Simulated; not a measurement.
Starting structure for OH on the 1x1 (111) surface of fcc Pt, one in a 1x1 cell, started at the site 'hollow Pt-Pt-Pt over Pt at depth 4.6 Å'.

```xyz
6
Lattice="2.8072 0.0000 0.0000 -1.4036 2.4311 0.0000 0.0000 0.0000 26.0000" Properties=species:S:1:pos:R:3 pbc="T T T"
Pt     0.0000     1.6207     9.5649
Pt     1.4036     0.8104    11.8668
Pt     0.0000     0.0000    14.1332
Pt     0.0000     1.6207    16.4351
O      1.4036     0.8104    17.6951
H      1.9536     0.8104    18.4951
```

Calculation: PBE (plane waves to 420 eV, PAW).

Slab: 6 atoms, 6.9 Å thick at the start under the adsorbate (thin: gaps and levels are the slab's own); k 12x12x1, smearing 0.1 eV, dipole-corrected; 2 atoms held, the rest relaxed; no symmetry held; no spin, no spin-orbit, no U, no dispersion correction. Held atoms (counted from 1): 1, 2.

### Question
Which atoms move most when this structure relaxes, how far, and what energy is gained?

### Answer
the energy falls by 1.80 eV. At the end OH is bonded to 2 Pt. The whole top Pt layer has slid from its fcc hollows to near the bridge sites of the layer below. In a 1x1 cell all top atoms must move together, so this is a result for this thin, fully covered slab, not for a single OH on Pt(111). In PBE it is, or lies within 0.03 eV of, the lowest of the starts that converged. Moves over a fifth of the largest (Å, atoms counted from 1):

| atom | Δx | Δy | Δz |
|---|---|---|---|
| H6 | 1.60 | -1.24 | 0.01 |
| O5 | 1.36 | -0.78 | 0.44 |
| Pt4 | 0.73 | -0.42 | 0.00 |

Path of the relaxation:

| step | E − E_final (eV) | largest force component (eV/Å) |
|---|---|---|
| 1 | 1.798 | 5.640 |
| 3 | 0.661 | 1.089 |
| 5 | 0.362 | 0.883 |
| 7 | 0.156 | 0.478 |
| 9 | 0.055 | 0.189 |
| 11 | 0.009 | 0.093 |
| 13 | 0.000 | 0.056 |
| 15 | 0.000 | 0.016 |
